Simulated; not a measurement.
Take KF in the rock salt structure (space group Fm-3m, No. 225; a = 5.307 Å) as the base. Axes: x, y, z lie along the cube axes.

Calculations: plane-wave PAW DFT at the PBEsol level (unnamed code 420 eV), no SOC.

One thing is altered: the cell is scaled by 1.0250 in all directions; the atoms relax in the strained cell.

**Question.** Predict the stress tensor and what it implies for the stiffness.

**Answer.** Stress of the strained cell less that of the base (GPa, compression positive):
```
  -2.04    0.00    0.00
   0.00   -2.04    0.00
   0.00    0.00   -2.04
```

Then B = −ΔP/(ΔV/V₀) with ΔV/V₀ = 0.0769 gives secant stiffness values (nonlinear terms included at this strain): B ≈ 27 GPa.

As a check, the harmonic strain energy −½ V₀ Δσ:ε is 8.9 meV/atom; the computed energy rise is 9.9 meV/atom.

Stability against distortions was not tested.
